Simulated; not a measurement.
**Pressure series in VBiO4**

The reference is VBiO$_{4}$ (space group I4_1/a, No. 88; a = 5.121 Å, c = 11.623 Å).

Cell and atoms are relaxed at each pressure.

Computed with DFT with r2SCAN, PAW potentials and a 500 eV plane-wave cutoff, without spin-orbit coupling, earlier PAW set.

```json
[
 {"case": "base", "band gap": "2.48 eV", "shortest interatomic distance": "3.256 bohr", "density": "7.06 g/cm³"},
 {"case": "pressure −2 GPa", "band gap": "2.53 eV", "shortest interatomic distance": "3.261 bohr", "density": "6.95 g/cm³"},
 {"case": "pressure −1 GPa", "band gap": "2.51 eV", "shortest interatomic distance": "3.258 bohr", "density": "7.01 g/cm³"},
 {"case": "pressure 1.8 GPa", "band gap": "2.43 eV", "shortest interatomic distance": "3.251 bohr", "density": "7.15 g/cm³"}
]
```

With Bi present, leaving out spin-orbit coupling can change the band edges. Load acts through the strain it causes; cell and atoms are relaxed under it. Whether these cells are dynamically stable was not tested. Starting moments died away, wholly or in part, for the base; another magnetic solution may exist. All final runs are without spin polarisation.
